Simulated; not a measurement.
## ZnS in the wurtzite structure (space group P6_3mc, No. 186)

```xyz
4
Lattice="3.7823 0.0000 0.0000 -1.8912 3.2756 0.0000 0.0000 0.0000 6.2079" Properties=species:S:1:pos:R:3 pbc="T T T"
Zn     1.8912     1.0919     6.2059
Zn     0.0000     2.1837     3.1019
S      1.8912     1.0919     3.8832
S      0.0000     2.1837     0.7792
```

Level of theory: Kohn–Sham DFT with the PBEsol functional, run with PAW and 420 eV plane waves, no SOC, earlier PAW set. k-mesh 10×10×6 (Γ-centred); smearing 0.05 eV (Fermi–Dirac).

```json
{
 "volume_per_atom": "19.23 Å³",
 "density": "4.21 g/cm³",
 "band_gap": "2.15 eV, direct at Γ",
 "Electron mass (principal values)": "0.16, 0.18, 0.18 mₑ",
 "total_energy": "-2083.718 eV/atom (σ→0; compares only within this code and set-up)"
}
```

Masses are band curvatures over ±0.01 Å⁻¹ around the edge. Stability against distortions was not tested.
